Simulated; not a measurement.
A structure of TiS2 on TiS2 on TiS2 on TiS2 (TiS2 octahedral (1T); facing atoms over hollows or bridges) off equilibrium:

```yaml
crystal:
  lattice:
    - [3.37198, 0.00000, 0.00000]
    - [-1.68599, 2.92022, 0.00000]
    - [0.00000, 0.00000, 38.74000]
  atoms:
    - { symbol: S, position: [0.66667, 0.33333, 0.23232] }
    - { symbol: Ti, position: [0.00000, 0.00000, 0.26923] }
    - { symbol: S, position: [0.33333, 0.66667, 0.30614] }
    - { symbol: S, position: [0.66667, 0.33333, 0.38616] }
    - { symbol: Ti, position: [0.00000, 0.00000, 0.42308] }
    - { symbol: S, position: [0.33333, 0.66667, 0.45999] }
    - { symbol: S, position: [0.66667, 0.33333, 0.54001] }
    - { symbol: Ti, position: [0.00000, 0.00000, 0.57692] }
    - { symbol: S, position: [0.33333, 0.66667, 0.61384] }
    - { symbol: S, position: [0.66667, 0.33333, 0.69386] }
    - { symbol: Ti, position: [0.00000, 0.00000, 0.73077] }
    - { symbol: S, position: [0.33333, 0.66667, 0.76768] }
```

Calculation: PBE+D3(BJ) (plane waves to 420 eV, PAW). No spin–orbit coupling; the runs are not spin-polarised. Its k-point mesh 15×15×1, Fermi–Dirac width 0.05 eV. A dipole correction is on.

**Question.** What forces act on the atoms (eV/Å, in the order given)?

**Answer.** 
```
atom     Fx     Fy      Fz
----  -----  -----  ------
S1    0.000  0.000  -0.007
Ti2   0.000  0.000   0.092
S3    0.000  0.000   0.050
S4    0.000  0.000  -0.055
Ti5   0.000  0.000   0.006
S6    0.000  0.000   0.053
S7    0.000  0.000  -0.053
Ti8   0.000  0.000  -0.006
S9    0.000  0.000   0.055
S10   0.000  0.000  -0.050
Ti11  0.000  0.000  -0.092
S12   0.000  0.000   0.007
```
